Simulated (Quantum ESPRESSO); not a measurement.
Quantum ESPRESSO 7.5 runs on several systems. Levels: (1) DFT, PBE, plane waves, PseudoDojo 0.5 standard norm-conserving PBE (local tails restored to the Coulomb form); (2) DFT, PBE, plane waves, SSSP 1.1.2 efficiency PBE. Common settings: task = scf, tprnfor = true, tstress = false, k-point pools (-nk) = 8, diagonalization = david (default), mixing_mode = plain (default), mixing_beta = 0.7 (default), mixing_ndim = 8 (default).

One run each, counts alone.

| no. | system | kind | level | k_points | ecutwfc | ecutrho | occupations | conv_thr | smearing | degauss | cell edges (Å) | k-points computed | bands | electrons | layout | SCF iterations |
|---|---|---|---|---|---|---|---|---|---|---|---|---|---|---|---|---|
| 1 | MoS2 sheet, 1x1, atoms displaced, 3 atoms | compound, slab or sheet | (1) | 5×5×1 | 80 Ry | 320 Ry | fixed | 3e-09 Ry | not set | not set | 3.2×3.2×33.1, vacuum 30 | 13 | 13 | 26 | 8 ranks | 18 |
| 2 | diamond-structure Si with 2 P on Si sites, atoms displaced (Si14P2), unrelaxed at the host's lattice constant, 16 atoms | compound, bulk | (1) | 3×3×3 | 44 Ry | 176 Ry | smearing | 1.6e-08 Ry | gaussian | 0.005 Ry | 7.7×7.7×7.7 | 14 | 40 | 66 | 8 ranks | 11 |
| 3 | hcp Ru, atoms displaced (Ru6), 6 atoms | metal, long cell | (1) | 6×6×1 | 84 Ry | 336 Ry | smearing | 6e-09 Ry | mv | 0.02 Ry | 2.7×2.7×12.8 | 20 | 58 | 96 | 8 ranks | 19 |
| 4 | fcc Al with 2 Cu on Al sites (Al6Cu2), unrelaxed at the host's lattice constant, 8 atoms | metal, bulk | (2) | 5×5×5 | 45 Ry | 360 Ry | smearing | 8e-09 Ry | mv | 0.02 Ry | 5.7×5.7×5.7 | 39 | 34 | 56 | 8 ranks | 28 |
| 5 | Pt(111) slab of 4 layers, 1x1, unrelaxed, 4 atoms | metal, slab or sheet | (1) | 7×7×1 | 84 Ry | 336 Ry | smearing | 4e-09 Ry | mv | 0.02 Ry | 2.8×2.8×15.8, vacuum 9 | 8 | 43 | 72 | 8 ranks | 12 |
| 6 | unreconstructed Si(100) slab of 6 layers, 1x1, atoms displaced (Si6), unrelaxed, 6 atoms | group-14 elements, slab or sheet | (1) | 6×6×1 | 36 Ry | 144 Ry | smearing | 6e-09 Ry | mv | 0.02 Ry | 3.8×3.8×30.8, vacuum 24 | 20 | 16 | 24 | 8 ranks | 13 |

Changes, each made alone in every run:
A. mixing_mode: plain (default) → TF; mixing_beta: 0.7 (default) → 1

### Question
Where does each change help in SCF iterations, and where does it hurt (bar: more than 25 %, and three or more iterations; a change of exactly 25 % is within the bar)?

### Answer
- A helps for 2, 3 and costs for 1, 6; within the bar: 4, 5.

```tsv
no.	before	A (ratio)
1	18	47 (2.6)
2	11	8 (0.73)
3	19	11 (0.58)
4	28	35 (1.2)
5	12	15 (1.2)
6	13	27 (2.1)
```

Pairs with a ratio agree in their result (bars such as 1.0 meV/atom in energy, 10 meV/Å in forces (largest component)).
